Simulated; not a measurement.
**In$_{2}$Pt (space group Fm-3m, No. 225)**

```
CELL_PARAMETERS angstrom
      0.00000     3.20216     3.20216
      3.20216     0.00000     3.20216
      3.20216     3.20216     0.00000
ATOMIC_POSITIONS crystal
  In 0.25000 0.25000 0.25000
  In 0.75000 0.75000 0.75000
  Pt 0.00000 0.00000 0.00000
```

Calculations: plane-wave PAW DFT at the r2SCAN level (unnamed code 500 eV), no spin-orbit coupling. k-mesh 13×13×13 (Γ-centred); smearing 0.05 eV (Fermi–Dirac).

```yaml
volume_per_atom: 21.89 Å³
density: 10.74 g/cm³
band_gap: zero
total_energy: -7920.751 eV/atom (σ→0; compares only within this code and set-up)
```

No phonon test of stability was made. The final runs are not spin-polarised.
